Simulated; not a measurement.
Starting geometry of a relaxation of a model of amorphous carbon (C72), as a relaxation without the moments of this run left it. It is a model cell: composition and starting density were chosen by hand, and all elements were melted together.

```
C
1.0
    8.53602     0.00000     0.00000
    0.00000     8.53602     0.00000
    0.00000     0.00000     8.53602
C
72
Direct
  0.98850   0.82441   0.68589
  0.84872   0.72132   0.94648
  0.19058   0.32030   0.99426
  0.00683   0.32158   0.35780
  0.94724   0.98246   0.61298
  0.87343   0.46726   0.60474
  0.61699   0.16481   0.34829
  0.62623   0.31473   0.28313
  0.35674   0.51938   0.53853
  0.70085   0.78010   0.18647
  0.57638   0.75499   0.71573
  0.97647   0.56511   0.51420
  0.29221   0.88008   0.56688
  0.85383   0.55528   0.99080
  0.26188   0.16902   0.97811
  0.77578   0.53052   0.71672
  0.05916   0.34323   0.08728
  0.05018   0.24709   0.21788
  0.83954   0.21739   0.73795
  0.61672   0.89182   0.26779
  0.08088   0.99464   0.34514
  0.57350   0.93325   0.73769
  0.26557   0.45536   0.93573
  0.01617   0.48646   0.37069
  0.74195   0.24115   0.03056
  0.65817   0.04959   0.24052
  0.56750   0.14807   0.51151
  0.48700   0.26862   0.59402
  0.99121   0.49671   0.09149
  0.84997   0.05782   0.71929
  0.72137   0.69098   0.71403
  0.30874   0.64143   0.44321
  0.67090   0.62355   0.20997
  0.42790   0.91998   0.48949
  0.37438   0.14142   0.85531
  0.26520   0.62137   0.98489
  0.12690   0.87059   0.78798
  0.54088   0.57954   0.29730
  0.11613   0.83332   0.34285
  0.44172   0.66782   0.76700
  0.26152   0.91720   0.72516
  0.71437   0.08761   0.08309
  0.45513   0.39697   0.49336
  0.79204   0.29399   0.87764
  0.39194   0.86764   0.95934
  0.48119   0.84608   0.35046
  0.03445   0.57449   0.23260
  0.78163   0.82178   0.04905
  0.26325   0.89249   0.05399
  0.04211   0.70542   0.56628
  0.70497   0.35345   0.14217
  0.97797   0.22735   0.48842
  0.54783   0.99704   0.57755
  0.84054   0.79326   0.78425
  0.10713   0.09093   0.21052
  0.40385   0.26353   0.74750
  0.79945   0.45625   0.86094
  0.42067   0.97590   0.83004
  0.18782   0.76100   0.48577
  0.43017   0.68919   0.34155
  0.20580   0.04836   0.08204
  0.75462   0.95254   0.81192
  0.01064   0.06399   0.48375
  0.18805   0.74224   0.08076
  0.34836   0.41313   0.79936
  0.53640   0.42631   0.35432
  0.74986   0.96699   0.98356
  0.37160   0.53952   0.69956
  0.90330   0.30423   0.61318
  0.38862   0.70681   0.91548
  0.09642   0.72539   0.21517
  0.74638   0.50984   0.12180
```

Calculation: PBE, scalar-relativistic without spin-orbit coupling (plane waves to 420 eV, PAW). Sampling: one k-point at (1/4, 1/4, 1/4); Fermi-Dirac width 0.01 eV; collinear spin, started from moments on atoms (at the end a net moment of 0.0 μB, with unpaired spins of both signs, a broken-symmetry state; no other order was tried). The cell is held.

Bonds are counted up to C-C 1.78 Å.

Problem. What does the relaxation do?

Solution. The energy falls by 0 meV/atom in 5 steps, and the largest force component goes from 0.29 to 0.013 eV/Å. The run converged. Stress components of up to 19.8 GPa stay. Mean coordination at one set of cut-offs (metal atoms count anions alone where O, N, F or Cl are present): C 3.08 to 3.08.

Problem. Which 12 atoms move most, and how (Å, apart from the cell's own change and a common shift)?

Solution. 
```
atom     dx     dy     dz
----  -----  -----  -----
C28   -0.04  -0.01  -0.02
C53    0.04  -0.01   0.00
C56   -0.02   0.00  -0.01
C43   -0.02   0.00  -0.01
C65   -0.02   0.00  -0.01
C66   -0.01   0.00  -0.01
C27   -0.02   0.00   0.00
C22    0.01  -0.01   0.00
C7     0.01   0.01   0.01
C11    0.01  -0.01   0.01
C38   -0.01   0.00  -0.01
C2     0.01   0.00   0.01
```
